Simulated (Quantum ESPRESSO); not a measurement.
**Worked example: self-consistent single point of BaAu2 (P6/mmm, 3 atoms in the cell) in Quantum ESPRESSO**

Level of theory: LDA (PZ), GBRV 1.5 ultrasoft (LDA) pseudopotentials (plane waves; Quantum ESPRESSO).

The input file:

```fortran
&control
   calculation = 'scf'
   prefix = 'BaAu2'
   outdir = './tmp/'
   pseudo_dir = './'
   tprnfor = .true.
   tstress = .true.
/
&system
   ibrav = 0
   nat = 3
   ntyp = 2
   ecutwfc = 40
   ecutrho = 320
   occupations = 'smearing'
   smearing = 'methfessel-paxton'
   degauss = 0.0073499
/
&electrons
   conv_thr = 1.0e-11
/
ATOMIC_SPECIES
Ba   137.3270  ba_lda_v1.uspp.F.UPF
Au   196.9666  au_lda_v1.uspp.F.UPF
ATOMIC_POSITIONS angstrom
Ba    0.0000000000    0.0000000000    0.0000000000
Au    0.0000000000    2.7735906799    2.0595000000
Au    2.4019999885    1.3867953400    2.0595000000
K_POINTS automatic
6 6 6  0 0 0
CELL_PARAMETERS angstrom
   4.8039999770     0.0000000000     0.0000000000
  -2.4019999885     4.1603860199     0.0000000000
   0.0000000000     0.0000000000     4.1190000000
```

Output (repeated stretches shortened):

```
     Message from routine setup:
     using ibrav=0 with symmetry is DISCOURAGED, use correct ibrav instead
     G-vector sticks info
     --------------------
     sticks:   dense  smooth     PW     G-vecs:    dense   smooth      PW
     Sum        1813     913    271                53673    19003    3119

     bravais-lattice index     =            0
     lattice parameter (alat)  =       9.0782  a.u.
     unit-cell volume          =     555.5524 (a.u.)^3
     number of atoms/cell      =            3
     number of atomic types    =            2
     number of electrons       =        32.00
     number of Kohn-Sham states=           20
     kinetic-energy cutoff     =      40.0000  Ry
     charge density cutoff     =     320.0000  Ry
     scf convergence threshold =      1.0E-11
     mixing beta               =       0.7000
     number of iterations used =            8  plain     mixing
     Exchange-correlation= SLA  PZ   NOGX NOGC
                           (   1   1   0   0   0   0   0)

     crystal axes: (cart. coord. in units of alat)
               a(1) = (   1.000000   0.000000   0.000000 )
               a(2) = (  -0.500000   0.866025   0.000000 )
               a(3) = (   0.000000   0.000000   0.857410 )

     reciprocal axes: (cart. coord. in units 2 pi/alat)
               b(1) = (  1.000000  0.577350 -0.000000 )
               b(2) = (  0.000000  1.154701  0.000000 )
               b(3) = (  0.000000 -0.000000  1.166302 )

     ./ba_lda_v1.uspp.F.UPF
     Pseudo is Ultrasoft + core correction, Zval = 10.0
     Using radial grid of  907 points,  7 beta functions with:
     Q(r) pseudized with  6 coefficients,  rinner =    1.700   1.700   1.700
                                                       1.700   1.700   1.700
                                                       1.700

     ./au_lda_v1.uspp.F.UPF
     Pseudo is Ultrasoft + core correction, Zval = 11.0
     Using radial grid of  985 points,  7 beta functions with:
     Q(r) pseudized with  6 coefficients,  rinner =    1.900   1.900   1.900
                                                       1.900   1.900   1.900
                                                       1.900

     atomic species   valence    mass     pseudopotential
     Ba               10.00   137.32700     Ba( 1.00)
     Au               11.00   196.96660     Au( 1.00)

     24 Sym. Ops., with inversion, found

   Cartesian axes

     site n.     atom                  positions (alat units)
         1        Ba     tau(   1) = (   0.0000000   0.0000000   0.0000000  )
         2        Au     tau(   2) = (   0.0000000   0.5773503   0.4287052  )
         3        Au     tau(   3) = (   0.5000000   0.2886751   0.4287052  )

     number of k points=    28  Methfessel-Paxton smearing, width (Ry)=  0.0073
                       cart. coord. in units 2pi/alat
        k(    1) = (   0.0000000   0.0000000   0.0000000), wk =   0.0092593
        k(    2) = (   0.0000000   0.0000000   0.1943837), wk =   0.0185185
        k(    3) = (   0.0000000   0.0000000   0.3887675), wk =   0.0185185
   [... 25 lines left out ...]

     Dense  grid:    53673 G-vectors     FFT dimensions: (  54,  54,  45)

     Smooth grid:    19003 G-vectors     FFT dimensions: (  40,  40,  32)

     Initial potential from superposition of free atoms

     starting charge      31.9871, renormalised to      32.0000

     negative rho (up, down):  9.826E-02 0.000E+00

     Self-consistent Calculation

     iteration #  1     ecut=    40.00 Ry     beta= 0.70
     Davidson diagonalization with overlap
     ethr =  1.00E-02,  avg # of iterations =  2.0

     Threshold (ethr) on eigenvalues was too large:
     Diagonalizing with lowered threshold

     Davidson diagonalization with overlap
     ethr =  8.73E-04,  avg # of iterations =  1.1

     negative rho (up, down):  9.197E-02 0.000E+00

     total energy              =    -300.16467756 Ry
     estimated scf accuracy    <       0.29343574 Ry

     iteration #  2     ecut=    40.00 Ry     beta= 0.70
     Davidson diagonalization with overlap
     ethr =  9.17E-04,  avg # of iterations =  3.2

     negative rho (up, down):  9.140E-02 0.000E+00

     total energy              =    -300.25087875 Ry
     estimated scf accuracy    <       0.46452422 Ry

     iteration #  3     ecut=    40.00 Ry     beta= 0.70
     Davidson diagonalization with overlap
     ethr =  9.17E-04,  avg # of iterations =  2.1

     negative rho (up, down):  9.093E-02 0.000E+00

     total energy              =    -300.32247791 Ry
     estimated scf accuracy    <       0.00741374 Ry

   [... 8 blocks of this kind left out ...]

     iteration # 12     ecut=    40.00 Ry     beta= 0.70
     Davidson diagonalization with overlap
     ethr =  6.39E-13,  avg # of iterations =  2.6

     negative rho (up, down):  9.043E-02 0.000E+00

     total energy              =    -300.32796388 Ry
     estimated scf accuracy    <          7.9E-11 Ry

     iteration # 13     ecut=    40.00 Ry     beta= 0.70
     Davidson diagonalization with overlap
     ethr =  2.47E-13,  avg # of iterations =  2.0

     negative rho (up, down):  9.043E-02 0.000E+00

     End of self-consistent calculation

          k = 0.0000 0.0000 0.0000 (  2361 PWs)   bands (ev):

   -17.2421  -2.3997  -2.3997  -2.2356   3.6782   5.6362   6.0869   6.0869
     6.0922   6.0922   6.5296   6.5296   6.8967   7.1722   7.1722  11.6179
    11.6179  12.3940  13.4650  14.3331

          k = 0.0000 0.0000 0.1944 (  2350 PWs)   bands (ev):

   -17.2311  -2.4352  -2.3810  -2.3810   3.9856   5.8307   5.9608   5.9608
     6.1289   6.1289   6.4015   6.4015   7.0354   7.2390   7.2390  12.0102
    12.0102  12.1068  13.5878  13.7118

   [... 26 blocks of this kind left out ...]

     the Fermi energy is    10.6801 ev

!    total energy              =    -300.32796388 Ry
     estimated scf accuracy    <          7.6E-14 Ry
     smearing contrib. (-TS)   =       0.00001531 Ry
     internal energy E=F+TS    =    -300.32797919 Ry

     The total energy is F=E-TS. E is the sum of the following terms:
     one-electron contribution =     -13.87300314 Ry
     hartree contribution      =      34.84437140 Ry
     xc contribution           =    -151.83553199 Ry
     ewald contribution        =    -169.46381546 Ry

     convergence has been achieved in  13 iterations

     negative rho (up, down):  9.043E-02 0.000E+00

     Forces acting on atoms (cartesian axes, Ry/au):

     atom    1 type  1   force =     0.00000000    0.00000000    0.00000000
   [... zero for the other atoms too ...]

     Total force =     0.000000     Total SCF correction =     0.000000

     negative rho (up, down):  9.043E-02 0.000E+00
          total   stress  (Ry/bohr**3)                   (kbar)     P=      -28.88
  -0.00025014   0.00000000   0.00000000          -36.80        0.00        0.00
   0.00000000  -0.00025014   0.00000000            0.00      -36.80        0.00
   0.00000000   0.00000000  -0.00008861            0.00        0.00      -13.03

   JOB DONE.
```

The run converged in 13 iterations.

The starting cell comes from a database of published, mostly measured structures (it also holds non-ambient and calculated ones), without a prior relaxation at this level.

Cost on one core of a shared machine: roughly 70 s.
